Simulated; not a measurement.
## Equilibrium volume per atom of tetragonal MgC2 (magnesium acetylide, P4_2/mnm, with C2 dumbbells) at several levels of theory

No measured value is used here. In the PBE-D4 run an interatomic distance lies near a switch of the dispersion term, which can move the relaxed cell.

| level (code) | value (Å³/atom) |
|---|---|
| LDA | 12.17 |
| PBE | 12.95 |
| PBEsol | 12.59 |
| PBE-D3(BJ) | 12.63 |
| PBE-D4 | … |
| r²SCAN | 12.74 |
| r²SCAN-D4 | … |
| r²SCAN+rVV10 | 12.64 |

### Question
Complete the blanks.

### Answer

- PBE-D4, value (Å³/atom): 12.85
- r²SCAN-D4, value (Å³/atom): 12.77

LDA, PBE, PBEsol, PBE-D3(BJ), PBE-D4, r²SCAN, r²SCAN-D4, r²SCAN+rVV10: the relaxation could not lower the start's symmetry, so the cell can be a saddle point above a distorted one. The program's density-functional and Hartree–Fock values are scalar-relativistic unless marked +SOC, with PAW data made under PBE.
